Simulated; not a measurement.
## LaSb, element substitutions

Base system: LaSb in the rock salt structure (space group Fm-3m, No. 225; a = 6.4527 Å).

Each row replaces one element on all its sites; cell and atoms are relaxed.

Calculations: plane-wave PAW DFT at the PBEsol level (unnamed code 420 eV), no spin-orbit coupling.

```csv
variant,shortest interatomic distance,density
base,3.226 Å,6.44 g/cm³
Sb → Bi,(withheld),(withheld)
Sb → As,3.055 Å,6.23 g/cm³
Sb → I,3.177 Å,6.89 g/cm³
```

**Question.** Some entries are withheld; estimate them.

**Answer.** 
- Sb → Bi, shortest interatomic distance: 3.278 Å
- Sb → Bi, density: 8.20 g/cm³

Stability against distortions was not tested. As relaxed here, LaI is a hypothetical phase, not in the database extracts checked. All final runs are without spin polarisation.
